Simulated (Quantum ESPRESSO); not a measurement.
Quantum ESPRESSO 7.5, DFT, PBE, plane waves, SSSP 1.1.2 efficiency PBE: W(110) slab of 8 layers, 1x1, atoms displaced (W8), unrelaxed, 8 atoms. Basis and mesh were picked for this test and aren't claimed converged.

* **cell**: 3.17, 2.74, 24.67 Å; 90, 90, 54.7°
* **distance to the nearest atom**: 2.54 to 2.74 Å
* **task**: scf
* **k mesh**: 5×6×1
* **ecutwfc**: 45 Ry
* **ecutrho**: 360 Ry
* **occupations**: smearing
* **smearing**: mv
* **degauss**: 0.02 Ry
* **conv_thr**: 8e-09 Ry
* **tprnfor**: true
* **tstress**: false
* **k-point pools (-nk)**: 8
* **diagonalization**: david (default)
* **k-points computed**: 28
* **bands**: 67
* **electrons**: 112
* **G-vectors of the density**: 135999
* **FFT grid**: 40×32×288

Settings of this run: mixing_mode = TF, mixing_beta = 0.1, mixing_ndim = 8; 8 ranks.

```
SCF iteration  band solver's avg # of iterations (first pass)  estimated scf accuracy (Ry)
-------------  ----------------------------------------------  ---------------------------
1                                                         2.0                   2.89345679
2                                                         1.0                   2.18475060
3                                                         1.0                   0.24805710
4                                                         1.4                   0.11576092
5                                                         2.6                   0.05142376
6                                                         2.2                   0.08143075
7                                                         1.1                   0.05822223
8                                                         1.0                   0.08525720
9                                                         2.0                   0.01087903
10                                                        8.3                   0.01216066
11                                                        2.8                   0.03846193
12                                                        2.0                   0.00628651
13                                                        2.3                   0.00626954
14                                                        2.1                   0.00428629
…                                                           …                            …
23                                                        2.1                   0.00003491
24                                                        2.2                   0.00001347
25                                                        2.3                   0.00001002
26                                                        1.0                   0.00000766
27                                                        2.5                   0.00000483
28                                                        1.1                   0.00000248
29                                                        1.2                   0.00000137
30                                                        2.2                   0.00000119
…                                                           …                            …
37                                                        2.4                   0.00000034
38                                                        1.2                   0.00000029
39                                                        2.6                   0.00000033
40                                                        2.0                   0.00000014
41                                                        1.2                   0.00000012
42                                                        2.2                   0.00000004
43                                                        3.0                      8.6E-09
44                                                        1.9                      6.4E-09
```

It converged after 44 SCF iterations.

Task: Which change of one setting makes this cycle converge in far fewer steps?

Result: This is not unique; one that fits is mixing_beta = 1 (20 SCF iterations) or mixing_beta = 0.7 (21 SCF iterations), all else kept. The other changes of this size gave: mixing_mode = plain (25); mixing_beta = 0.4 (25); mixing_beta = 0.2 (36); mixing_mode = local-TF (39). With more settings changed, the fewest of all runs of this system: mixing_mode = local-TF, mixing_beta = 0.7 (13). The first change moves the result by: energy equal as printed, forces (largest component) 1.0 meV/Å. Counts are of single runs.
